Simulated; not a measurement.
**ZrO2, alloy series**

Consider ZrO$_{2}$ in the fluorite structure (space group Fm-3m, No. 225; a = 5.1159 Å).

The other end (x = 1) is HfO₂ in the fluorite structure (space group Fm-3m, No. 225): 11.04 Å³/atom, gap 3.75 eV; this end may not be an ambient phase.

Hf replaces a fraction x of Zr; each row is one arrangement (x, atoms in the cell, starting space group or random), fully relaxed.

Levels (PAW): PBE (420 eV, spin-orbit coupling left out); PBEsol (420 eV, without spin-orbit coupling).

The base cell above is that of PBE; each level relaxes its own structures.

```csv
case,"shift of the gap caused by the change, PBE","shift of the gap caused by the change, PBEsol"
"x(Hf) = 0.333, 9 atoms, I4/mmm",+0.04 eV,+0.03 eV
"x(Hf) = 0.667, 9 atoms, I4/mmm",+0.16 eV,+0.15 eV
"x(Hf) = 0.75, 12 atoms, I4/mmm",+0.14 eV,+0.11 eV
```

The two levels differ by at most about 0.03 eV. They put the cases in the same order.

These are small ordered cells, not random alloys; other orderings at the same x differ. With Hf present, leaving out spin-orbit coupling can change the band edges. Whether these cells are dynamically stable was not tested. This is not the structure that ZrO2 has at room temperature and ambient pressure. This is not the structure that HfO2 has at room temperature and ambient pressure.
